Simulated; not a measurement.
**PtSe2: isotropic strain +2.50 %**

Consider PtSe2 in the CdI2 type structure (space group P-3m1, No. 164; a = 3.7722 Å, c = 4.8212 Å; layered; relaxed with 0.1 eV smearing).

One thing is altered: an isotropic linear strain of +2.50 %; the atoms relax in the strained cell.

The values are results of plane-wave PAW DFT at the PBE-D3(BJ) level (unnamed code 420 eV), no SOC, not measurements. Settings: 18×18×12 k-points, 0.1 eV Fermi–Dirac smearing.

```json
[
 {"quantity": "volume per atom", "base": "19.80 Å³", "changed": "21.33 Å³", "shift": "+1.523 Å³"},
 {"quantity": "space group", "base": "P-3m1 (No. 164)", "changed": "P-3m1 (No. 164)", "shift": "–"},
 {"quantity": "shortest interatomic distance", "base": "2.526 Å", "changed": "2.556 Å", "shift": "+0.030 Å"},
 {"quantity": "energy relative to the base (free energy F)", "base": "0 meV/atom", "changed": "+26 meV/atom", "shift": "+26 meV/atom"},
 {"quantity": "pressure (mean of the normal stresses, compression positive)", "base": "0.0 GPa", "changed": "-5.0 GPa", "shift": "-5.0 GPa"},
 {"quantity": "band gap", "base": "zero", "changed": "zero", "shift": "–"},
 {"quantity": "largest internal atomic displacement", "base": "–", "changed": "0.066 Å", "shift": "–"}
]
```

Cost of the whole job for the changed cell (relaxation, final SCF and bands): roughly 2.3 core-minutes.

Stability against distortions was not tested. The final runs are not spin-polarised. The zero gap of the unstrained crystal agrees with experiment, where bulk PtSe2 is a semimetal.
